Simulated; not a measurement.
# 3 layers of ZrSe2, started at parallel, shifted by (1/3,2/3) (ZrSe2 octahedral (1T); facing atoms over hollows or bridges)

Values marked by level come from PBE+D3(BJ) (plane waves to 420 eV, PAW); PBE+D3(BJ) with spin-orbit coupling (plane waves to 420 eV, PAW). Geometries and values that name no level are of the first. Values not marked SOC have no spin–orbit coupling; PBE gaps are too small against experiment. Its k-point mesh 9×9×1, Fermi–Dirac width 0.01 eV. A dipole correction is on.

The gap between facing atomic planes comes out as 3.06, 3.06 Å, the step of the vacuum level across the stack (top less bottom) comes out as 0.00 eV and the PBE gap over the mesh and listed points off it is 0.16 eV, indirect (lowest direct gap 1.05 eV). The valence and conduction edges under the vacuum level of the lower face comes out as 5.50 and 5.33 eV and the PBE+SOC gap at the same geometry is closed or nearly so.

```xyz
9
Lattice="3.7550 0.0000 0.0000 -1.8775 3.2520 0.0000 0.0000 0.0000 33.6800" Properties=species:S:1:pos:R:3 pbc="T T T"
Se     1.8775     1.0840     9.0079
Zr     0.0000     0.0000    10.6008
Se     0.0000     2.1680    12.1910
Se     0.0000     0.0000    15.2507
Zr     0.0000     2.1680    16.8400
Se     1.8775     1.0840    18.4293
Se     0.0000     2.1680    21.4890
Zr     1.8775     1.0840    23.0792
Se    -1.8775     3.2520    24.6721
```
